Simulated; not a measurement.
(MgO)7/(ZnO)7 rock salt (110) superlattice on ZnO (ZnO held in this type, which need not be the stable form), space group Pmmm.

The geometry comes from a PBE relaxation.

```
CELL_PARAMETERS angstrom
      3.06177     0.00000     0.00000
      0.00000     4.33000     0.00000
      0.00000     0.00000    21.15207
ATOMIC_POSITIONS crystal
  Mg 0.00000 0.00000 0.99844
  O  0.00000 0.50000 0.00032
  Mg 0.50000 0.50000 0.06978
  O  0.50000 0.00000 0.06944
  Mg 0.00000 0.00000 0.14014
  O  0.00000 0.50000 0.14030
  Mg 0.50000 0.50000 0.21087
  O  0.50000 0.00000 0.21087
  Mg 0.00000 0.00000 0.28159
  O  0.00000 0.50000 0.28143
  Mg 0.50000 0.50000 0.35196
  O  0.50000 0.00000 0.35229
  Mg 0.00000 0.00000 0.42329
  O  0.00000 0.50000 0.42142
  Zn 0.50000 0.50000 0.49403
  O  0.50000 0.00000 0.49306
  Zn 0.00000 0.00000 0.56598
  O  0.00000 0.50000 0.56620
  Zn 0.50000 0.50000 0.63857
  O  0.50000 0.00000 0.63842
  Zn 0.00000 0.00000 0.71087
  O  0.00000 0.50000 0.71087
  Zn 0.50000 0.50000 0.78316
  O  0.50000 0.00000 0.78331
  Zn 0.00000 0.00000 0.85575
  O  0.00000 0.50000 0.85553
  Zn 0.50000 0.50000 0.92771
  O  0.50000 0.00000 0.92867
```

All values below come from PBE with spin-orbit coupling (plane waves to 420 eV, PAW). PBE gaps are too small against experiment. Its k-point mesh 8×6×1, Fermi–Dirac width 0.01 eV.

Problem. List the levels next to the gap at Γ of this cell's own (folded) zone, from the top of the valence band (the table ends after a fixed count of bands, which can cut a degenerate set).

Solution. 
```tsv
band	E − E_v (eV)
v8	-0.559
v7	-0.559
v6	-0.524
v5	-0.524
v4	-0.137
v3	-0.137
v2	-0.128
v1	-0.128
c1	1.491
c2	1.491
c3	2.775
c4	2.775
c5	3.626
c6	3.626
c7	4.605
c8	4.605
```
